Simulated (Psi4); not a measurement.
Psi4 1.11, WB97X/def2-svp: La(F)2(MeCp) (C[c-]1cccc1.[F][La+][F]), 16 atoms. The geometry is a generated start, not checked to be a minimum at this level.

- task = energy
- method = wb97x
- basis = def2-svp
- memory = 3 GB
- maxiter = 100
- keys of the molecule block = symmetry c1
- scf_type = df (default)
- e_convergence = 1e-06 (default)
- d_convergence = 1e-06 (default)
- dft_radial_points = 75 (default)
- dft_spherical_points = 302 (default)
- effective core potentials = those of the basis set, past Kr
- basis functions = 179
- grid points = 337802

```xyz
16

La     1.3987     0.2829     1.3135
F      3.2629     0.8025     0.9392
F      0.6618     1.1670     2.9190
C     -1.3579     1.4920    -0.8377
C     -0.5622     0.2798    -0.4265
C     -0.9203    -0.6435     0.5943
C      0.0029    -1.7301     0.5632
C      0.9320    -1.4818    -0.4916
C      0.5839    -0.2385    -1.0948
H     -1.2468     1.6658    -1.9065
H     -1.0374     2.3950    -0.3125
H     -2.4127     1.3346    -0.6187
H     -1.8250    -0.6015     1.1905
H     -0.1271    -2.6757     1.0775
H      1.6376    -2.1993    -0.8959
H      1.0095     0.1508    -2.0130
```

Charge 0 and multiplicity 1 are set for this test and not shown to be the ground state.

With the defaults (diis = true, scf_initial_accelerator = adiis, damping_percentage = 0, guess = auto, which took SAD, diis_max_vecs = 10, soscf = false, level_shift = 0, level_shift_cutoff = 0.01) it converges in 9 SCF iterations. One run each on 2 threads, with these changes:
- diis_max_vecs = 20
- guess = gwh
- guess = sapgau
- guess = modhuckel
- level_shift = 0.1, level_shift_cutoff = 0.001
- soscf = true
- guess = sadno
- diis_max_vecs = 3
- diis = false, scf_initial_accelerator = none, damping_percentage = 60

**Question.** Name the settings that don't reach the solution of the defaults.

**Answer.** No convergence: diis = false, scf_initial_accelerator = none, damping_percentage = 60 (the run ends without SCF convergence in 100 iterations). The rest reach the solution of the defaults.

```tsv
setting	SCF iterations	JK calls	end
soscf = true	6	22	same solution
the defaults	9	10	same solution
diis_max_vecs = 20	9	10	same solution
level_shift = 0.1, level_shift_cutoff = 0.001	9	10	same solution
diis_max_vecs = 3	10	11	same solution
guess = sadno	10	10	same solution
guess = modhuckel	10	41	same solution
guess = gwh	16	16	same solution
guess = sapgau	17	17	same solution
diis = false, scf_initial_accelerator = none, damping_percentage = 60	100	101	no convergence
```

An SOSCF iteration holds several JK calls; a Hückel guess adds calls on atoms.
